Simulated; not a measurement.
Model: Cu(111), 3x3 cell, 3 layers, lowest layer fixed; cell 7.6 x 7.6 Å at 60°; about 4 Å thick over the host's atoms, 9 atoms held. The numbers are results of PBE-D3(BJ) (plane waves to 420 eV, PAW), not measurements. k mesh 4 x 4 x 1. The slab states were run without spin polarisation. No Hubbard U. Slab thickness, cell and mesh are as stated and are not converged limits. Each barrier is the saddle point's height over the relaxed start (climbing-image NEB, finished by a saddle search where needed); no vibrational corrections are included. A partial Hessian shows a single imaginary mode at the top, within the atoms moved. The ends were relaxed from one prepared geometry each.

Consider this step: CH4 dissociates at its C-H bond, C on Cu and H on Cu (ending with Cu(0)-H(a1), Cu(6)-H(a1), Cu(12)-C(a0), Cu(15)-C(a0), Cu(15)-H(a1), Cu(21)-C(a0)). Bonds to break: C(a0)-H(a1). Bonds to form or keep: Cu(0)-H(a1), Cu(15)-C(a0).

Relaxed start, atoms near the reaction:

```csv
atom,x (Å),y (Å),z (Å)
Cu(0),0.008,0.008,5.131
Cu(1),-5.036,1.458,3.068
Cu(3),1.268,2.189,5.136
Cu(4),0.004,-2.907,3.066
Cu(6),-1.254,-2.175,5.130
Cu(7),-2.515,5.824,3.066
Cu(9),-5.032,0.007,5.138
Cu(10),-2.515,1.458,3.068
Cu(12),-3.772,2.186,5.130
Cu(13),-1.255,3.640,3.067
Cu(15),-2.510,4.372,5.127
Cu(16),0.004,5.823,3.069
Cu(18),-2.512,0.007,5.138
Cu(19),0.004,1.459,3.066
Cu(21),-1.252,2.189,5.136
Cu(22),-2.517,-2.907,3.067
Cu(24),-3.772,-2.176,5.137
Cu(25),-1.256,-0.724,3.067
C(a0),0.167,-2.700,8.558
H(a1),-0.077,-1.905,7.841
H(a2),0.338,-3.636,8.011
H(a3),-0.670,-2.829,9.255
H(a4),1.074,-2.427,9.109
```

**Question.** Predict the barrier and the reaction energy of this step.

**Answer.** Barrier 1.45 eV forward and 0.77 eV back, reaction energy +0.68 eV.

**Question.** How long are the bonds that change, at the top of the path?

**Answer.** 
```tsv
pair	start (Å)	top (Å)	end (Å)
Cu(0)-H(a1)	3.32	1.83	1.68
Cu(6)-H(a1)	2.97	1.86	1.72
Cu(12)-C(a0)	3.81	3.44	2.26
Cu(15)-C(a0)	3.64	2.14	2.32
Cu(15)-H(a1)	3.04	1.63	1.77
Cu(21)-C(a0)	4.48	3.53	2.15
C(a0)-H(a1)	1.10	1.73	2.94
```
